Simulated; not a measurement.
Start of a relaxation of PbTiO3/SrSnO3 cubic perovskite (001) superlattice Pb4Sn3Sr4Ti5O24 on PbTiO3, with like interfaces (PbTiO3 and SrSnO3 held in this type, which need not be the stable form; untilted and non-polar, as the cell's symmetry holds it, where a distortion can lie lower):

```
CELL_PARAMETERS angstrom
      3.96653     0.00000     0.00000
      0.00000     3.96653     0.00000
      0.00000     0.00000    32.56448
ATOMIC_POSITIONS crystal
  Pb 0.00000 0.00000 0.06090
  O  0.50000 0.50000 0.06090
  Ti 0.50000 0.50000 0.12181
  O  0.50000 0.00000 0.12181
  O  0.00000 0.50000 0.12181
  Pb 0.00000 0.00000 0.18271
  O  0.50000 0.50000 0.18271
  Ti 0.50000 0.50000 0.24361
  O  0.50000 0.00000 0.24361
  O  0.00000 0.50000 0.24361
  Pb 0.00000 0.00000 0.30451
  O  0.50000 0.50000 0.30451
  Ti 0.50000 0.50000 0.36542
  O  0.50000 0.00000 0.36542
  O  0.00000 0.50000 0.36542
  Pb 0.00000 0.00000 0.42632
  O  0.50000 0.50000 0.42632
  Ti 0.50000 0.50000 0.48722
  O  0.50000 0.00000 0.48722
  O  0.00000 0.50000 0.48722
  Sr 0.00000 0.00000 0.54995
  O  0.50000 0.50000 0.54995
  Sn 0.50000 0.50000 0.61450
  O  0.50000 0.00000 0.61450
  O  0.00000 0.50000 0.61450
  Sr 0.00000 0.00000 0.67906
  O  0.50000 0.50000 0.67906
  Sn 0.50000 0.50000 0.74361
  O  0.50000 0.00000 0.74361
  O  0.00000 0.50000 0.74361
  Sr 0.00000 0.00000 0.80816
  O  0.50000 0.50000 0.80816
  Sn 0.50000 0.50000 0.87272
  O  0.50000 0.00000 0.87272
  O  0.00000 0.50000 0.87272
  Sr 0.00000 0.00000 0.93727
  O  0.50000 0.50000 0.93727
  Ti 0.50000 0.50000 0.00000
  O  0.50000 0.00000 0.00000
  O  0.00000 0.50000 0.00000
```

All values below come from PBE (plane waves to 420 eV, PAW). Scalar-relativistic, without spin–orbit coupling; the runs are not spin-polarised. Its k-point mesh 6×6×1, Fermi–Dirac width 0.01 eV.

Held fixed: cell quantities a, b, angles; free forces relaxed under 0.02 eV/Å.

Problem. What does it relax into, and how much energy is released?

Solution. The energy falls by 0.120 eV, and the end has space group P4/mmm, which the start had and the run cannot lower.

```
CELL_PARAMETERS angstrom
      3.96653     0.00000     0.00000
      0.00000     3.96653     0.00000
      0.00000     0.00000    32.36796
ATOMIC_POSITIONS crystal
  Pb 0.00000 0.00000 0.06011
  O  0.50000 0.50000 0.05983
  Ti 0.50000 0.50000 0.12094
  O  0.50000 0.00000 0.12100
  O  0.00000 0.50000 0.12100
  Pb 0.00000 0.00000 0.18242
  O  0.50000 0.50000 0.18234
  Ti 0.50000 0.50000 0.24361
  O  0.50000 0.00000 0.24361
  O  0.00000 0.50000 0.24361
  Pb 0.00000 0.00000 0.30480
  O  0.50000 0.50000 0.30488
  Ti 0.50000 0.50000 0.36628
  O  0.50000 0.00000 0.36622
  O  0.00000 0.50000 0.36622
  Pb 0.00000 0.00000 0.42711
  O  0.50000 0.50000 0.42740
  Ti 0.50000 0.50000 0.48904
  O  0.50000 0.00000 0.48958
  O  0.00000 0.50000 0.48958
  Sr 0.00000 0.00000 0.54841
  O  0.50000 0.50000 0.54906
  Sn 0.50000 0.50000 0.61412
  O  0.50000 0.00000 0.61386
  O  0.00000 0.50000 0.61386
  Sr 0.00000 0.00000 0.67869
  O  0.50000 0.50000 0.67882
  Sn 0.50000 0.50000 0.74361
  O  0.50000 0.00000 0.74361
  O  0.00000 0.50000 0.74361
  Sr 0.00000 0.00000 0.80853
  O  0.50000 0.50000 0.80840
  Sn 0.50000 0.50000 0.87310
  O  0.50000 0.00000 0.87336
  O  0.00000 0.50000 0.87336
  Sr 0.00000 0.00000 0.93882
  O  0.50000 0.50000 0.93816
  Ti 0.50000 0.50000 0.99818
  O  0.50000 0.00000 0.99764
  O  0.00000 0.50000 0.99764
```
